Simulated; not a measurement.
Nb_Li in ferroelectric LiNbO3: one set of geometries, relaxed with PBE, evaluated (PAW, plane waves to 420 eV, 500 eV under r2SCAN) with PBE, r2SCAN.

Set-up: 120-site cell; 2×2×2 Γ-centred k-points; start: the Li site; charged states image-corrected; corrections reach 1.0 eV, so highly charged states may be off by several tenths; flagged in the runs: a host whose relaxation on this sampling wasn't shown to rest, a strain field that reaches the edge of the cell. At charges +3 and +1 the cell holds one unpaired electron (1 μB in all). At +1 it is spread over many atoms, so its largest share on one atom depends on the cell's size and it marks no localised defect level.

```tsv
quantity	PBE	r2SCAN
host gap (eV)	3.53	___
ε(+3/+2) above the VBM (eV)	2.87	not settled
largest moment on one atom at charge +3 (μB)	0.23	___
largest moment on one atom at charge +1 (μB)	0.10	___
```

Problem. Given the lower rungs, what does r2SCAN give?

Solution. 
- host gap (eV), r2SCAN: 3.94
- largest moment on one atom at charge +3 (μB), r2SCAN: 0.28
- largest moment on one atom at charge +1 (μB), r2SCAN: 0.13

The program is a first-principles code.
